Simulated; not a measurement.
```xyz
45
Lattice="23.0000 0.0000 0.0000 0.0000 23.0000 0.0000 0.0000 0.0000 3.8209" Properties=species:S:1:pos:R:3 pbc="T T T"
Ir     5.8191     7.7180     1.9104
Ir     5.7898     9.5628     0.0000
Ir     5.7898    11.5000     1.9104
Ir     5.7898    13.4372     0.0000
Ir     5.8191    15.2820     1.9104
Ir     7.7180     5.8191     1.9104
Ir     7.5544     7.5544     0.0000
Ir     7.6447     9.5882     1.9104
Ir     7.6444    11.5000     0.0000
Ir     7.6447    13.4118     1.9104
Ir     7.5544    15.4456     0.0000
Ir     7.7180    17.1809     1.9104
Ir     9.5628     5.7898     0.0000
Ir     9.5882     7.6447     1.9104
Ir     9.5795     9.5795     0.0000
Ir     9.5533    11.5000     1.9104
Ir     9.5795    13.4205     0.0000
Ir     9.5882    15.3553     1.9104
Ir     9.5628    17.2102     0.0000
Ir    11.5000     5.7898     1.9104
Ir    11.5000     7.6444     0.0000
Ir    11.5000     9.5533     1.9104
Ir    11.5000    11.5000     0.0000
Ir    11.5000    13.4467     1.9104
Ir    11.5000    15.3556     0.0000
Ir    11.5000    17.2102     1.9104
Ir    13.4372     5.7898     0.0000
Ir    13.4118     7.6447     1.9104
Ir    13.4205     9.5795     0.0000
Ir    13.4467    11.5000     1.9104
Ir    13.4205    13.4205     0.0000
Ir    13.4118    15.3553     1.9104
Ir    13.4372    17.2102     0.0000
Ir    15.2820     5.8191     1.9104
Ir    15.4456     7.5544     0.0000
Ir    15.3553     9.5882     1.9104
Ir    15.3556    11.5000     0.0000
Ir    15.3553    13.4118     1.9104
Ir    15.4456    15.4456     0.0000
Ir    15.2820    17.1809     1.9104
Ir    17.1809     7.7180     1.9104
Ir    17.2102     9.5628     0.0000
Ir    17.2102    11.5000     1.9104
Ir    17.2102    13.4372     0.0000
Ir    17.1809    15.2820     1.9104
```

Level of theory: PBE (plane waves to 420 eV, PAW). Mesh 1×1×16. No spin polarisation, so a magnetic state wasn't tested. Periodic along z alone, with about 11 Å of vacuum beside it. A model structure. It keeps the symmetry and period of its start, so it need not be a minimum against all distortions. Values not marked SOC lack spin–orbit coupling. Buckling under compression is shut out by symmetry and the short period.

**Question.** Say what this body is, and give its properties.

**Answer.** Bare Ir wire along [100], 45 atoms a period. An idealised model, cut from the bulk lattice.
```
Quantity                                                       Result
-----------------------------------------------  --------------------
largest distance between nuclei across the axis               13.65 Å
energy over the bulk Ir                                 +768 meV/atom
PBE gap                                          none (under 0.01 eV)
work function (PBE)                                           5.08 eV
axial stiffness dF/dε                                          599 nN
```
